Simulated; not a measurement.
Checking a run of the unnamed code on Sb2Pt (Pa-3, 12 atoms in the cell). The aim is a self-consistent single point with DFT, PBE, plane waves, PAW files.

This input was run:

Unnamed-code input:
```yaml
# Sb2Pt
crystal:
  lattice:
    - [6.49977000, 0.00000000, 0.00000000]
    - [0.00000000, 6.49977000, 0.00000000]
    - [0.00000000, 0.00000000, 6.49977000]
  atoms:
    - { symbol: Sb, position: [0.37525000, 0.12475000, 0.87525000] }
    - { symbol: Sb, position: [0.62475000, 0.87525000, 0.12475000] }
    - { symbol: Sb, position: [0.12475000, 0.87525000, 0.37525000] }
    - { symbol: Sb, position: [0.87525000, 0.12475000, 0.62475000] }
    - { symbol: Sb, position: [0.87525000, 0.37525000, 0.12475000] }
    - { symbol: Sb, position: [0.12475000, 0.62475000, 0.87525000] }
    - { symbol: Sb, position: [0.62475000, 0.62475000, 0.62475000] }
    - { symbol: Sb, position: [0.37525000, 0.37525000, 0.37525000] }
    - { symbol: Pt, position: [0.00000000, 0.50000000, 0.50000000] }
    - { symbol: Pt, position: [0.50000000, 0.50000000, 0.00000000] }
    - { symbol: Pt, position: [0.50000000, 0.00000000, 0.50000000] }
    - { symbol: Pt, position: [0.00000000, 0.00000000, 0.00000000] }
basis:
  ecutwfc: 15.4 Ry
kpoints:
  mp_grid: { grid: [5, 5, 5], shift: [0.5, 0.5, 0.5] }
hamiltonian:
  xc: pbe
  pseudopotentials: { paw: { folder: ./paw }, kind: paw }
scf:
  occupations: { method: cold, width: 0.0073 Ry }
output:
  forces: true
  eigenvalues: true
  stress: true
```

Log, with long lists cut:

```
WARN basis.ecutwfc = 209.5276740941076 eV is below the records' recommended cutoff, and the density's cutoff is lower with it unless basis.ecutrho_ratio is …
WARN dft: RAYON_NUM_THREADS=1 ignored (pool sized by the plan → 1); use --threads N
Pseudopotentials: kind: paw
Pseudopotential: Sb, paw, valence charge 15
Pseudopotential: Pt, paw, valence charge 18
Crystal: 12 atoms, lattice volume = 274.596 Å³
Basis set: ecut = 209.5276740941076 eV, 1863 PW (Γ), exchange–correlation on 64×64×64 points (8 copies of the dense FFT grid, shifted against one another)
Bands: 116, of which v1, the nominal top of the filled ones, is band 96 counted from 1 (95 counted from 0)
Symmetry: 24 space group operations
Space group: Pa-3 (ITA 205), of the structure as read, at distance tolerance 6.5e-5 Å
k-points: 11 of 125
Initial density: superposition of atomic densities (chi_scale 0.1, normalization cell, long waves kept (reshape's long-wave potential 0.00 eV rms))
Initial wavefunctions: pseudopotential atomic-orbital guess
Eigensolver: davidson
Functional: x = pbe(κ = 0.804, μ = 0.2195149727645171), c = pbe(β = 0.06672455060314922)
SCF iter   1: F=—  HF=-101944.435265 eV  |F-HF|=—  |Δ(HF+E_count)|=         —  Δρ=1.22e-1  dr2=5.12e1  ethr=3.10e-3  ⟨swp⟩=5.5  Hψ=4460  notcnv=0  defer=20
all-band conjugate gradients solve this SCF's bands
preconditioner: auto → Resta (q_TF=auto, 2.570 Å⁻¹)
SCF iter   2: F=—  HF=-101935.198722 eV  |F-HF|=—  |Δ(HF+E_count)|=    9.19e0  S|Δr|=   7.36e-2  Δρ=6.04e-2  dr2=1.37e1  ethr=3.10e-3  ⟨swp⟩=2.0  Hψ=2551  notcnv=0  defer=155
   [... lines left out ...]
SCF iter   6: F=—  HF=-101932.426794 eV  |F-HF|=—  |Δ(HF+E_count)|=   4.61e-6  S|Δr|=    0.00e0  Δρ=4.81e-5  dr2=7.58e-6  ethr=7.59e-8  ⟨swp⟩=2.0  Hψ=1474  notcnv=0  defer=141
SCF iter   7: F=—  HF=-101932.426865 eV  |F-HF|=—  |Δ(HF+E_count)|=   7.09e-5  S|Δr|=    0.00e0  Δρ=9.85e-6  dr2=2.87e-7  ethr=3.95e-9  ⟨swp⟩=2.1  Hψ=2045  notcnv=0  defer=141
SCF iter   8: F=-101932.426865 eV  HF=-101932.426865 eV  |F-HF|=1.47e-9  |Δ(HF+E_count)|=   5.70e-8  S|Δr|=    0.00e0  Δρ=1.92e-6  dr2=1.24e-8  ethr=5.21e-11  ⟨swp⟩=9.2  Hψ=5148  notcnv=0
SCF 1 converged in 8 iterations: F = -101932.426865 eV  dr2 = 1.24e-8
Stability not checked (fill_not_monotonic)
Free energy (F): -101932.426865 eV
Internal energy: -101932.429292 eV  (E = F + TS)
E sigma→0 (E₀):  -101932.427674 eV
Entropy (-TS):   0.002427 eV (0.202 meV/atom)
Fermi energy:    14.378114 eV
--- Forces (eV/Å), atoms counted from 1 ---
  atom   1  Sb    -0.12786837     0.12786837    -0.12786837
  atom   2  Sb     0.12786837    -0.12786837     0.12786837
  atom   3  Sb     0.12786837    -0.12786837    -0.12786837
   [... lines left out ...]
  atom  12  Pt     0.00000000    -0.00000000     0.00000000
--- Stress (GPa, compression-positive) ---
       -1.748929      -0.000000       0.000000
       -0.000000      -1.748929       0.000000
        0.000000       0.000000      -1.748929
  P = ⅓ Tr σ = -1.7489 GPa (-17.489 kbar)
  The stress holds the Pulay correction. Without it, at fixed plane waves, as pw.x and ABINIT print it: P = -152.7357 GPa
```

**Question.** Can these results be used? Check the input.

**Answer.** The run is not sound. The fault is a basis or grid far too coarse for these potentials. Far below the cutoff that the potentials were made for, the basis cannot represent the orbitals near the nuclei, and energies, forces and above all the stress go wrong. To fix it, restore the cutoff that the potentials need and check convergence. The run converged in 8 iterations without an error; against the sound input the free energy goes up by 4.05 eV/atom, the pressure goes from 2.80 to -1.75 GPa and the largest force goes from 0.074 to 0.221 eV/Å. At a fixed set of plane waves, without the program's Pulay estimate, the pressure is -152.74 GPa against 2.77 GPa.

An input that runs soundly differs in these lines (not the only fix; some lines may just follow from the change or write a value another way):
```diff
-basis:
-  ecutwfc: 15.4 Ry
```

With that input, the run converged in 8 iterations: free energy E − TS (on the zero of these files) -101980.9682 eV; Fermi level (on the code's own zero) 14.24 eV; pressure 2.80 GPa; largest force (vector length) 0.074 eV/Å (DFT, PBE, plane waves, PAW files).

On the sound input: the starting cell comes from a database of computed structures (which also holds hypothetical and non-ambient phases and stackings), without a prior relaxation at this level. Spin-orbit coupling is off. Spin polarisation is off. The unnamed code's pressure includes its estimate of the finite-basis (Pulay) stress.
